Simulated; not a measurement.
All values below come from PBE (plane waves to 420 eV, PAW).

Plane-averaged electrostatic potential energy along the normal, in eV from the Fermi level, for a constructed model of the (110) surface of bcc W, a layer of Rh in place of the second plane (bottom of the slab: a bare face, its two planes held):

```tsv
z (Å)	V (eV)
4.01	4.90
4.30	4.89
4.58	4.89
4.87	4.88
5.16	4.86
5.44	4.82
5.73	4.73
6.02	4.56
6.30	4.22
6.59	3.55
6.88	2.22
7.16	-0.36
7.45	-5.77
7.73	-13.68
8.02	-19.87
8.31	-21.37
8.59	-17.55
8.88	-10.20
9.17	-3.80
9.45	-2.73
9.74	-7.39
10.03	-15.21
10.31	-20.94
10.60	-21.66
10.89	-17.05
11.17	-9.39
11.46	-3.50
11.74	-3.14
12.03	-8.39
12.32	-16.12
12.60	-21.28
12.89	-21.26
13.18	-16.08
13.46	-8.35
13.75	-3.20
14.04	-3.86
14.32	-10.07
14.61	-17.57
14.90	-21.72
15.18	-20.54
15.47	-14.55
15.76	-6.82
16.04	-2.42
16.33	-4.09
16.61	-12.04
16.90	-19.95
17.19	-22.21
17.47	-17.57
17.76	-8.81
18.05	-2.90
18.33	-4.16
18.62	-10.83
18.91	-18.03
19.19	-21.52
19.48	-19.65
19.77	-13.20
20.05	-5.26
20.34	0.01
20.63	2.54
20.91	3.85
21.20	4.51
21.48	4.84
21.77	5.00
22.06	5.09
22.34	5.13
22.63	5.15
22.92	5.16
23.20	5.16
23.49	5.16
```

Model: 6-atom slab, 11.0 Å thick at the start with caps and adatoms (thin: gaps and levels are the slab's own), 14x14x1 mesh, Fermi-Dirac 0.1 eV, dipole correction, 2 atoms held, the rest relaxed; start symmetry kept, larger cells not searched; no spin, no spin-orbit, no U. In PBE it lies 0.18 eV a 1x1 cell over the lowest computed structure of the same composition (a layer of Rh in place of the third plane).

The vacuum level lies 5.16 eV above the Fermi level over the top face and 4.90 eV above it under the bottom face.
